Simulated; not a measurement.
Unnamed-code run on a (111) slab of Yb (cut from a parent of space group no. 225; 4 atoms in the cell): self-consistent single point

Level of theory: PBE (plane waves, PAW; the unnamed code).

The input file:

Unnamed-code input:
```yaml
crystal:
  lattice:
    - [3.894320, 0.000000, 0.000000]
    - [1.947160, 3.372580, 0.000000]
    - [0.000000, 0.000000, 23.539107]
  atoms:
    - { symbol: Yb, position: [0.000000, 0.000000, 0.297377] }
    - { symbol: Yb, position: [0.333333, 0.333333, 0.432459] }
    - { symbol: Yb, position: [0.666667, 0.666667, 0.567541] }
    - { symbol: Yb, position: [0.000000, 0.000000, 0.702623] }
basis:
  ecutwfc: 420.0
kpoints:
  mp_grid:
    grid: [9, 9, 1]
hamiltonian:
  xc: pbe
  pseudopotentials:
    kind: paw
scf:
  occupations:
    method: fermi_dirac
    width: 0.1
output:
  forces: true
  eigenvalues: true
  stress: true
```

The program printed (abridged):

```
WARN the atoms were moved onto the symmetric positions of the space group found under crystal.symmetry.tolerance 1.0e-5 (fractional …
WARN dft: RAYON_NUM_THREADS=1 ignored (pool sized by the plan → 1); use --threads N
Pseudopotentials: kind: paw
Pseudopotential: Yb, paw, valence charge 24
Crystal: 4 atoms, lattice volume = 309.160 Å³
Basis set: ecut = 420 eV, 6115 PW (Γ), exchange–correlation on 54×54×320 points (8 copies of the dense FFT grid, shifted against one another)
Bands: 58, of which v1, the nominal top of the filled ones, is band 48 counted from 1 (47 counted from 0)
Symmetry: 12 space group operations
Space group: P-3m1 (ITA 164), of the structure as read, at distance tolerance 6.8e-5 Å
k-points: 12 of 81
Initial density: superposition of atomic densities (neutral atoms: chi_scale 0, normalization atom), corrected by the library's trained network
Initial wavefunctions: pseudopotential atomic-orbital guess
Eigensolver: davidson
Functional: x = pbe(κ = 0.804, μ = 0.2195149727645171), c = pbe(β = 0.06672455060314922)
SCF iter   1: F=—  HF=-55179.239408 eV  |F-HF|=—  |Δ(HF+E_count)|=         —  Δρ=7.70e-3  dr2=8.64e-1  ethr=1.77e-3  ⟨swp⟩=7.6  Hψ=3013  notcnv=0
all-band conjugate gradients solve this SCF's bands
preconditioner: auto → LDOS
SCF iter   2: F=—  HF=-55179.190118 eV  |F-HF|=—  |Δ(HF+E_count)|=   4.93e-2  Δρ=6.45e-3  dr2=1.70e-1  ethr=9.00e-4  ⟨swp⟩=3.0  Hψ=967  notcnv=0
SCF iter   3: F=—  HF=-55179.184518 eV  |F-HF|=—  |Δ(HF+E_count)|=   5.60e-3  Δρ=3.25e-3  dr2=3.58e-2  ethr=1.77e-4  ⟨swp⟩=2.0  Hψ=1040  notcnv=0
SCF iter   4: F=—  HF=-55179.183105 eV  |F-HF|=—  |Δ(HF+E_count)|=   1.41e-3  Δρ=2.44e-3  dr2=2.42e-2  ethr=3.73e-5  ⟨swp⟩=2.0  Hψ=1168  notcnv=0
SCF iter   5: F=—  HF=-55179.181885 eV  |F-HF|=—  |Δ(HF+E_count)|=   1.22e-3  Δρ=1.10e-3  dr2=3.95e-3  ethr=2.52e-5  ⟨swp⟩=1.1  Hψ=697  notcnv=0
SCF iter   6: F=—  HF=-55179.181690 eV  |F-HF|=—  |Δ(HF+E_count)|=   1.95e-4  Δρ=5.01e-4  dr2=8.82e-4  ethr=4.11e-6  ⟨swp⟩=1.4  Hψ=703  notcnv=0
SCF iter   7: F=—  HF=-55179.181760 eV  |F-HF|=—  |Δ(HF+E_count)|=   7.04e-5  Δρ=6.65e-4  dr2=2.20e-3  ethr=9.19e-7  ⟨swp⟩=2.2  Hψ=1172  notcnv=0  recentre
SCF iter   8: F=—  HF=-55179.181674 eV  |F-HF|=—  |Δ(HF+E_count)|=   8.61e-5  Δρ=8.43e-5  dr2=4.42e-5  ethr=9.19e-7  ⟨swp⟩=1.1  Hψ=697  notcnv=0
SCF iter   9: F=—  HF=-55179.181750 eV  |F-HF|=—  |Δ(HF+E_count)|=   7.62e-5  Δρ=1.53e-4  dr2=1.04e-4  ethr=4.60e-8  ⟨swp⟩=2.0  Hψ=1205  notcnv=0
SCF iter  10: F=—  HF=-55179.181749 eV  |F-HF|=—  |Δ(HF+E_count)|=   9.36e-7  Δρ=7.78e-5  dr2=3.42e-5  ethr=4.60e-8  ⟨swp⟩=1.2  Hψ=702  notcnv=0
SCF iter  11: F=—  HF=-55179.181747 eV  |F-HF|=—  |Δ(HF+E_count)|=   1.71e-6  Δρ=5.53e-5  dr2=1.91e-5  ethr=3.56e-8  ⟨swp⟩=1.2  Hψ=747  notcnv=0
SCF iter  12: F=—  HF=-55179.181747 eV  |F-HF|=—  |Δ(HF+E_count)|=   1.88e-7  Δρ=8.85e-6  dr2=2.92e-7  ethr=1.99e-8  ⟨swp⟩=1.4  Hψ=741  notcnv=0
SCF iter  13: F=-55179.181747 eV  HF=-55179.181747 eV  |F-HF|=4.68e-8  |Δ(HF+E_count)|=   3.31e-7  Δρ=2.60e-6  dr2=2.78e-8  ethr=1.04e-10  ⟨swp⟩=8.0  Hψ=3936  notcnv=0
SCF 1 converged in 13 iterations: F = -55179.181747 eV  dr2 = 2.78e-8
SCF converged after 13 iterations
Free energy (F): -55179.181747 eV
Harris-Foulkes:  -55179.181747 eV  (|F-HF|=4.68e-8)
Internal energy: -55178.820447 eV  (E = F + TS)
E sigma→0 (E₀):  -55179.001097 eV
Entropy (-TS):   -0.361300 eV (-90.325 meV/atom)
Fermi energy:    3.632523 eV
--- Per-component energies (eV) ---
  E_band       = -692.508004
  E_kinetic    = 1399.214672
  E_local      = -82405.109678  (includes V_loc(G=0)·N_el)
  E_nonlocal   = 2222.412748
  E_hartree    = 39221.127062
  E_xc         = -643.805618
  E_vxc        = -800.787461  (∫ρ·V_xc dr)
  E_paw        = -29427.013386  (= ΣΔE_a)
  E_vpaw       = 449.488388  (= ΣTr[D̂ρ^β])
  E_aug_tail   = 0.000011  (compensation charges beyond the density's cutoff)
  E_ewald      = 14454.353742
  E_smearing   = -0.361300  (= −TS)
  E_closure    = 0.000000  (closes the sum)
  Σ components = -55179.181747   (vs F -55179.181747, Δ=0.00e0)
--- Forces (eV/Å), atoms counted from 1 ---
  atom   1  Yb     0.00000000     0.00000000     0.22994160
  atom   2  Yb    -0.00000000    -0.00000000    -0.04608359
  atom   3  Yb     0.00000000     0.00000000     0.04608359
  atom   4  Yb    -0.00000000    -0.00000000    -0.22994160
  max |Σ_I F_I| component: 6.51e-19 eV/Å
--- Stress (GPa, compression-positive) ---
       -1.033192      -0.000000      -0.000000
       -0.000000      -1.033192      -0.000000
       -0.000000      -0.000000      -1.061556
  P = ⅓ Tr σ = -1.0426 GPa (-10.426 kbar)
  The stress holds the Pulay correction. Without it, at fixed plane waves, as pw.x and ABINIT print it: P = -1.0698 GPa
--- Band table (eV; the first three rows and the last of 12) ---
  k-point 0: bands = ["-48.3278", "-48.3278", "-48.1991", "-48.1952", "-20.8070", "-20.8017", "-20.6424", "-20.6424", "-20.6423", "-20.6423", "-20.6286", "-20.5332", "-20.4985", "-20.4985", "-20.4843", "-20.4843", "-1.0360", "-0.4711", "0.4102", [...]
  k-point 1: bands = ["-48.3272", "-48.3272", "-48.1984", "-48.1947", "-20.8031", "-20.7989", "-20.6631", "-20.6613", "-20.6468", "-20.6468", "-20.6237", "-20.5370", "-20.5128", "-20.5034", "-20.5014", "-20.4879", "-0.8193", "-0.2583", "0.6213", [...]
  k-point 2: bands = ["-48.3256", "-48.3256", "-48.1966", "-48.1934", "-20.7938", "-20.7918", "-20.7099", "-20.7082", "-20.6582", "-20.6581", "-20.6180", "-20.5676", "-20.5422", "-20.5286", "-20.5158", "-20.4974", "-0.1997", "0.3442", "1.2081", [...]
  k-point 11: bands = ["-48.3218", "-48.3218", "-48.1913", "-48.1913", "-20.7741", "-20.7734", "-20.7547", "-20.7547", "-20.7509", "-20.7509", "-20.6138", "-20.6138", "-20.6086", "-20.5799", "-20.5491", "-20.5491", "2.9939", "2.9939", "3.0360", [...]
```

The run converged in 13 iterations.

The starting cell has typed, rounded lattice constants, without a prior relaxation at this level. The slab is cut from that crystal, and its faces are unrelaxed. Its lattice was rescaled by up to half a per cent. Spin-orbit coupling is off. Spin polarisation is off.
